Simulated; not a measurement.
An input for the program (PBEsol) and the part of its output that reports the quasi-harmonic study. Lengths are of the primitive cell. Dynamical quadrupoles are not included in the interpolation of the phonons between the solved wave vectors.

Input:
```yaml
crystal:
  lattice:
    - [2.6928510916, 0.0, 0.0]
    - [-1.3464255458, 2.3320774539, 0.0]
    - [0.0, 0.0, 4.3727352915]
  atoms:
    - { symbol: Be, position: [0.3333333333, 0.6666666667, 0.9998980639] }
    - { symbol: Be, position: [0.6666666667, 0.3333333333, 0.4998980639] }
    - { symbol: O, position: [0.3333333333, 0.6666666667, 0.3776019361] }
    - { symbol: O, position: [0.6666666667, 0.3333333333, 0.8776019361] }
kpoints:
  mp_grid: { grid: [10, 10, 6] }
hamiltonian:
  xc: pbesol
  pseudopotentials: { kind: paw }
scf:
  occupations: { method: fixed }
phonons:
  method: dfpt
  qmesh: [5, 5, 3]
  temperatures: { t_max: 1000, t_step: 25 }
  thermal_expansion: {}
checkpoint:
  write: run
```

```
--- Thermal expansion: 17 cells in 3 rounds, 0 GPa ---
  no lower state was reached at cell 6
  without vibrations: a 2.69282, b 2.69282, c 4.37277 Å, V 27.4601 Å³, B 217.61 GPa
  at 0 K: a 2.70643, b 2.70643, c 4.39219 Å, V 27.8616 Å³, B 210.32 GPa
  zero-point expansion: a +0.505, b +0.505, c +0.444, V +1.462 %
      T/K        a/Å        b/Å        c/Å       V/Å³ | expansion of a, b, c, V (1e-6/K)   | that of V in the mean from 25 °C | C_P, C_V (J/mol K of the cell) | B_T, B_S (GPa)
     0.00    2.70643    2.70643    4.39219    27.8616 |    0.00    0.00    0.00    0.00 |    4.82 |     0.000     0.000 |   210.32   210.32
   100.00    2.70645    2.70645    4.39221    27.8622 |    0.33    0.33    0.21    0.87 |    7.16 |     5.886     5.885 |   210.28   210.29
   200.00    2.70680    2.70680    4.39264    27.8719 |    2.50    2.50    2.04    7.03 |   10.89 |    29.846    29.811 |   209.64   209.88
   298.15    2.70781    2.70781    4.39403    27.9017 |    5.08    5.08    4.34   14.50 |       - |    52.558    52.338 |   208.06   208.94
   375.00    2.70904    2.70904    4.39574    27.9379 |    6.61    6.61    5.70   18.93 |   16.84 |    65.143    64.677 |   206.45   207.94
   475.00    2.71103    2.71103    4.39854    27.9968 |    8.01    8.01    6.95   22.97 |   19.27 |    76.162    75.300 |   204.08   206.42
   575.00    2.71334    2.71334    4.40180    28.0653 |    8.96    8.96    7.80   25.73 |   21.17 |    83.321    82.025 |   201.56   204.75
   675.00    2.71587    2.71587    4.40538    28.1405 |    9.65    9.65    8.42   27.72 |   22.71 |    88.189    86.440 |   198.93   202.96
   775.00    2.71857    2.71857    4.40920    28.2209 |   10.18   10.18    8.90   29.26 |   23.99 |    91.669    89.455 |   196.24   201.09
   875.00    2.72140    2.72140    4.41322    28.3055 |   10.61   10.61    9.30   30.53 |   25.08 |    94.278    91.589 |   193.48   199.16
   975.00    2.72434    2.72434    4.41740    28.3936 |   10.99   10.99    9.64   31.61 |   26.04 |    96.322    93.146 |   190.67   197.17
  1000.00    2.72509    2.72509    4.41847    28.4161 |   11.07   11.07    9.72   31.87 |   26.27 |    96.769    93.468 |   189.96   196.67
  stiffness (GPa) against the strains that keep the symmetry, 3 along the crystal's axis
    without vibrations: C11 + C12 562.22, C13 89.77, C33 474.99
  the static fit leaves 0.000 meV an atom of the energies and, of the stresses, 0.000 GPa of each cell's largest along a strain (root mean squares over the cells), whose Pulay part it has at -0.018 GPa
  vibrations' free energy: its fit passes through its cells
  the electrons' free energy at temperature is not in it: every band gap is over 1.03 eV
  free energies summed between the sampled wave vectors
  estimated error of the fitted expansion in any direction: up to 0.316e-6/K, at 1000 K (an estimate, not a bound: it was exceeded on models of known expansion)
  by sums over the sampled wave vectors an expansion of the volume parts by up to 0.09e-6/K
  by a static energy of one degree less an expansion of the volume parts by up to 0.01e-6/K
  the FFT grids of the static calculations differ: 20 × 20 × 32, 20 × 20 × 36
  band gaps on the cells' k-points are 6.801 to 7.823 eV
```

Warnings of the run: phonon_interpolation_lacks_quadrupole_term, thermal_expansion_settings.

Cost: about 2.2 core-hours (a rough figure).

No phase change or melting is allowed for: the numbers belong to this structure as given.

The PAW data sets were generated under PBE and serve the other functionals too.

The program is a quantum-chemistry and plane-wave code.
